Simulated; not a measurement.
Start of a relaxation of fcc Al (1 1 0) on zinc-blende GaAs (1 1 0) (film strained to the substrate, faces as cut), prepared with a machine-learned potential:

```yaml
crystal:
  lattice:
    - [4.06279, 0.00000, -0.00770]
    - [4.06279, 5.74566, 0.00284]
    - [1.63795, 2.44716, 28.69846]
  atoms:
    - { symbol: As, position: [0.51567, 0.23447, 0.03627] }
    - { symbol: As, position: [0.49809, 0.70858, 0.10876] }
    - { symbol: As, position: [0.49921, 0.17623, 0.18032] }
    - { symbol: As, position: [0.50085, 0.64455, 0.25161] }
    - { symbol: As, position: [0.50306, 0.11361, 0.32286] }
    - { symbol: As, position: [0.50800, 0.58069, 0.39473] }
    - { symbol: As, position: [0.52967, 0.04470, 0.46718] }
    - { symbol: As, position: [0.57084, 0.49822, 0.54000] }
    - { symbol: Ga, position: [0.74338, 0.95921, 0.10971] }
    - { symbol: Ga, position: [0.75592, 0.49229, 0.03968] }
    - { symbol: Ga, position: [0.74977, 0.89548, 0.25111] }
    - { symbol: Ga, position: [0.74941, 0.42580, 0.18030] }
    - { symbol: Ga, position: [0.75627, 0.83284, 0.39403] }
    - { symbol: Ga, position: [0.74945, 0.36612, 0.32303] }
    - { symbol: Ga, position: [0.81315, 0.76279, 0.53516] }
    - { symbol: Ga, position: [0.78456, 0.29603, 0.46338] }
    - { symbol: Al, position: [0.25467, 0.44008, 0.66011] }
    - { symbol: Al, position: [0.75965, 0.94810, 0.66009] }
    - { symbol: Al, position: [0.49238, 0.72670, 0.61675] }
    - { symbol: Al, position: [0.99011, 0.21767, 0.61035] }
    - { symbol: Al, position: [0.78131, 0.89410, 0.75931] }
    - { symbol: Al, position: [0.28682, 0.39276, 0.75939] }
    - { symbol: Al, position: [0.02724, 0.16550, 0.71204] }
    - { symbol: Al, position: [0.52906, 0.66159, 0.71391] }
    - { symbol: Al, position: [0.29256, 0.34852, 0.85755] }
    - { symbol: Al, position: [0.78949, 0.85012, 0.86015] }
    - { symbol: Al, position: [0.53896, 0.62114, 0.81323] }
    - { symbol: Al, position: [0.04176, 0.11754, 0.81207] }
    - { symbol: Al, position: [0.78599, 0.80276, 0.96033] }
    - { symbol: Al, position: [0.29118, 0.30781, 0.95453] }
    - { symbol: Al, position: [0.04358, 0.07365, 0.91223] }
    - { symbol: Al, position: [0.53460, 0.57849, 0.91231] }
```

Calculation: PBE (plane waves to 420 eV, PAW). No spin–orbit coupling; the runs are not spin-polarised. Its k-point mesh 9×6×1, Fermi–Dirac width 0.05 eV.

Held fixed: cell quantities a, b, gamma; free forces relaxed under 0.04 eV/Å.

**Question.** What does it relax into, and how much energy is released?

**Answer.** The energy falls by 0.801 eV, and the end has space group P1.

```yaml
crystal:
  lattice:
    - [4.06280, -0.00018, 0.00207]
    - [4.06293, 5.74202, 0.20149]
    - [1.70700, 3.38903, 28.77303]
  atoms:
    - { symbol: As, position: [0.45654, 0.30598, 0.03919] }
    - { symbol: As, position: [0.46559, 0.75440, 0.10903] }
    - { symbol: As, position: [0.49407, 0.19953, 0.18041] }
    - { symbol: As, position: [0.51812, 0.64512, 0.25099] }
    - { symbol: As, position: [0.54362, 0.08972, 0.32236] }
    - { symbol: As, position: [0.56880, 0.53500, 0.39288] }
    - { symbol: As, position: [0.59494, 0.98069, 0.46420] }
    - { symbol: As, position: [0.61365, 0.42658, 0.53398] }
    - { symbol: Ga, position: [0.71959, 0.00019, 0.11001] }
    - { symbol: Ga, position: [0.69329, 0.57287, 0.03620] }
    - { symbol: Ga, position: [0.76835, 0.89468, 0.25133] }
    - { symbol: Ga, position: [0.74470, 0.44894, 0.17999] }
    - { symbol: Ga, position: [0.81966, 0.78392, 0.39326] }
    - { symbol: Ga, position: [0.79315, 0.34007, 0.32186] }
    - { symbol: Ga, position: [0.84798, 0.68903, 0.53716] }
    - { symbol: Ga, position: [0.84678, 0.22817, 0.46328] }
    - { symbol: Al, position: [0.22530, 0.48248, 0.66038] }
    - { symbol: Al, position: [0.71763, 0.98585, 0.66171] }
    - { symbol: Al, position: [0.46667, 0.77365, 0.61538] }
    - { symbol: Al, position: [0.95137, 0.25570, 0.61399] }
    - { symbol: Al, position: [0.75461, 0.91223, 0.76116] }
    - { symbol: Al, position: [0.24821, 0.41463, 0.76105] }
    - { symbol: Al, position: [0.98634, 0.19838, 0.71368] }
    - { symbol: Al, position: [0.49137, 0.69691, 0.71329] }
    - { symbol: Al, position: [0.28273, 0.34182, 0.85961] }
    - { symbol: Al, position: [0.77937, 0.84054, 0.86002] }
    - { symbol: Al, position: [0.51393, 0.62625, 0.81275] }
    - { symbol: Al, position: [0.01937, 0.12682, 0.81165] }
    - { symbol: Al, position: [0.79268, 0.77344, 0.95791] }
    - { symbol: Al, position: [0.34855, 0.25188, 0.95930] }
    - { symbol: Al, position: [0.04722, 0.05468, 0.91161] }
    - { symbol: Al, position: [0.55249, 0.54801, 0.91284] }
```
